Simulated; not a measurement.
Consider HfN in the rock salt structure (space group Fm-3m, No. 225; a = 4.5483 Å; relaxed with 0.1 eV smearing). Axes: x, y, z lie along the cube axes.

The values are results of PBE, no spin-orbit coupling, earlier PAW set, not measurements.

For the base:

```
Quantity   Result
--------  -------
Pressure  0.0 GPa
```

Perturbation: compressive biaxial strain of 0.75 % in the plane normal to [001], as in epitaxy on a mismatched substrate; the out-of-plane cell vector and the atoms relax.

Task: Predict the new out-of-plane strain and pressure.

Result: The out-of-plane strain amounts to +0.29 %; the pressure (mean of the normal stresses, compression positive) goes from zero to 3.3 GPa.

No phonon test of stability was made. The final runs are not spin-polarised. An odd electron count without spin: HfN.
